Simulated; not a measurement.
Simulated constant-height STM image (Tersoff-Hamann, filled states within 1.5 eV below the Fermi level, 2.5 Å over the top atom) of O on the 1x1 (101) surface of tetragonal ZrO2 (a metastable polymorph) (cut with top plane O), one in a 2x1 cell, started at the site 'top O'.

Level of theory: PBE (plane waves to 420 eV, PAW).

The Fermi level lies in the slab's gap, 1.34 eV over the highest filled level.

Outermost atoms (fractions of a and b, depth below the top atom in Å): O (0.26, 0.19, 0.97); O (0.74, 0.19, 0.97); O (0.00, 0.64, 0.50); O (0.50, 0.72, 0.82); O (0.00, 0.85, 0.00). Cell: a = 7.2421 Å, b = 6.4048 Å, c = 27.0000 Å, α = 90.00°, β = 90.00°, γ = 90.00°.

Density in 10⁻⁴ e/Å³; x along a and y along b, in fractions of the cell (rows and columns may be thinned; peak and mean below are the full grid's):

```
y \ x     0.000   0.0625     0.188     0.250      0.312      0.438      0.500      0.625      0.688     0.750    0.875    0.938
------  -------  -------  --------  --------  ---------  ---------  ---------  ---------  ---------  --------  -------  -------
0.938     1.910    1.610    0.4810    0.1890    0.06570   0.007500   0.004340    0.02150    0.06570    0.1890    1.000    1.610
0.875     2.270    1.900    0.5380    0.2040    0.06820   0.007490   0.004380    0.02170    0.06820    0.2040    1.160    1.900
0.812     1.920    1.610    0.4430    0.1650    0.05410   0.006100   0.003720    0.01710    0.05410    0.1650   0.9680    1.610
0.750     1.070   0.8990    0.2480   0.09150    0.03010   0.003800   0.002520   0.009760    0.03010   0.09150   0.5420   0.8990
0.625   0.02360  0.01960  0.004660  0.001590  0.0006200  0.0003660  0.0003690  0.0003940  0.0006200  0.001590  0.01130  0.01960
0.562   0.02350  0.02100  0.009050  0.004610   0.001960  0.0001500   2.950e-5  0.0006590   0.001960  0.004610  0.01510  0.02100
0.500   0.09130  0.08080   0.03250   0.01550   0.006230  0.0004210   3.650e-5   0.002030   0.006230   0.01550  0.05660  0.08080
0.438    0.1120   0.1000   0.04160   0.02010   0.008240  0.0006170  0.0001010   0.002730   0.008240   0.02010  0.07140   0.1000
0.375   0.09040  0.08110   0.03500   0.01740   0.007270  0.0005800  0.0001140   0.002460   0.007270   0.01740  0.05890  0.08110
0.312   0.06240  0.05630   0.02520   0.01280   0.005500  0.0005400  0.0001810   0.001960   0.005500   0.01280  0.04150  0.05630
0.188    0.1110  0.09910   0.04160   0.02080   0.009250   0.001630   0.001050   0.003840   0.009250   0.02080  0.07090  0.09910
0.125    0.2720   0.2390   0.09160   0.04330    0.01820   0.002960   0.001880   0.007190    0.01820   0.04330   0.1640   0.2390
0.0625   0.6240   0.5420    0.1890   0.08360    0.03280   0.004640   0.002840    0.01210    0.03280   0.08360   0.3590   0.5420
0.000     1.220    1.040    0.3340    0.1380    0.05090   0.006340   0.003740    0.01750    0.05090    0.1380   0.6680    1.040
```

The density on this plane reaches 2.3×10⁻⁴ e/Å³ and averages 0.18×10⁻⁴ e/Å³.

Model: 37-atom slab, 7.6 Å thick at the start under the adsorbate (thin: gaps and levels are the slab's own), 3x3x1 mesh, Fermi-Dirac 0.01 eV, dipole correction, 16 atoms held, the rest relaxed; start symmetry kept, larger cells not searched; spin-polarised, no spin-orbit, no U, no dispersion correction. The starting moment vanished. At the end it is bonded to O + Zr. In PBE it is, or lies within 0.03 eV of, the lowest of the starts that converged.
